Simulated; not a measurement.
Consider the following.

```
AlAs
1.0
    0.00000     2.81540     2.81540
    2.81540     0.00000     2.81540
    2.81540     2.81540     0.00000
Al As
1 1
Cartesian
  0.00000   0.00000   0.00000
  4.22310   4.22310   4.22310
```

Calculation: r2SCAN with spin-orbit coupling, rigid bands (plane waves, PAW). Condition of this run: hydrostatic pressure 2 GPa (the target of the relaxation). Cell: cell and atoms relaxed with r2SCAN, then loaded as said.

Task: What conductivity effective mass do dilute holes have at 300 K?

Result: 0.59 mₑ.

Task: Predict the electron conductivity mass (n e² τ/σ) at 300 K, by direction if it differs.

Result: 0.33 mₑ.

Task: And the band gap?

Result: 1.68 eV at this level; semilocal functionals usually fall short of the measured gap.

Rigid bands, one relaxation time for all states, no polarons.
